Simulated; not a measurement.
Cl on the 1x1 (001) surface of tetragonal WSi2 (cut with top plane Si), one in a 1x1 cell, energies for each (10.4 Å²). Energies are against ½ Cl2(g), without zero-point or thermal terms; each row is named by its start.

Method: PBE (plane waves to 420 eV, PAW).

**Question.** Which site binds most strongly?
A. over W at depth 1.3 Å
B. top Si
C. bridge Si-Si (span 3.2 Å)

**Answer.** B, top Si. Adsorption energies: top Si -2.01 eV; bridge Si-Si (span 3.2 Å) -1.31 eV; over W at depth 1.3 Å -1.08 eV.
